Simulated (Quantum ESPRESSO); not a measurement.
## Variants of one calculation on AgF (Fm-3m, 2 atoms in the cell)

```
AgF
1.0
   -2.46000     0.00000     2.46000
    0.00000     2.46000     2.46000
   -2.46000     2.46000     0.00000
Ag F
1 1
Direct
  0.00000   0.00000   0.00000
  0.50000   0.50000   0.50000
```

Base run A: Quantum ESPRESSO with PBEsol, PseudoDojo standard norm-conserving (PBESOL) pseudopotentials, self-consistent single point.

Its settings: ecutwfc = 85 Ry; occupations = smearing; smearing = marzari-vanderbilt; degauss = 0.0073499 Ry; potentials = {Ag: Ag.upf, F: F.upf}; K_POINTS = automatic 12 12 12 0 0 0; conv_thr = 1e-10 Ry.

The starting cell comes from a database of published, mostly measured structures (it also holds non-ambient and calculated ones), without a prior relaxation at this level. The run gives no clean gap (levels at the Fermi energy touch, overlap or are partly filled at this smearing), which alone does not show that the compound is a metal.

ΔF is the free energy per atom less that of run A. A dash stands where there is no value to compare (another energy zero or no entropy term, no result, no spin, no clean gap, or a mesh too coarse for one). Total energies depend on the potentials, the functional and any Hubbard or dispersion term, so they are compared only between runs that share all of them.

Run A gave: pressure (GPa) -1.56; k-points 72.

Runs:
- B: smearing: marzari-vanderbilt → methfessel-paxton; degauss: 0.0073499 Ry → 0.0147 Ry
- C: lattice scaled by 0.985
- D: ecutrho: default → 1360 Ry
- E: conv_thr: 1e-10 Ry → 0.0073 Ry
- F: degauss: 0.0073499 Ry → 0.02205 Ry; K_POINTS: automatic 12 12 12 0 0 0 → automatic 11 11 11 0 0 0
- G: vdw_corr: default → grimme-d3; dftd3_version: default → 4; dftd3_threebody: default → true [PBEsol-D3(BJ) with three-body term]
- H: nosym: default → true
- I: conv_thr: 1e-10 Ry → default
- J: mixing_beta: default → 0.9

**Question.** What does run I change against A?

**Answer.** The free energy stays essentially unchanged (within 1 meV/atom) and the pressure goes from -1.56 to -1.68 GPa.

**Question.** What does run F change against A?

**Answer.** The free energy goes up by 9.2 meV/atom and the pressure goes from -1.56 to -1.76 GPa.

**Question.** What does run C change against A?

**Answer.** The free energy hardly moves (within 1 meV/atom) and the pressure goes from -1.56 to 1.95 GPa.

```tsv
run	ΔF (meV/atom)	pressure (GPa)	k-points
A	0.00	-1.56	72
B	-0.16	-1.57	72
C	0.62	1.95	72
D	0.00	-1.56	72
E	4.6	2.50	72
F	9.2	-1.76	56
G	–	-3.48	72
H	0.00	-1.56	868
I	0.00	-1.68	72
J	0.00	-1.56	72
```
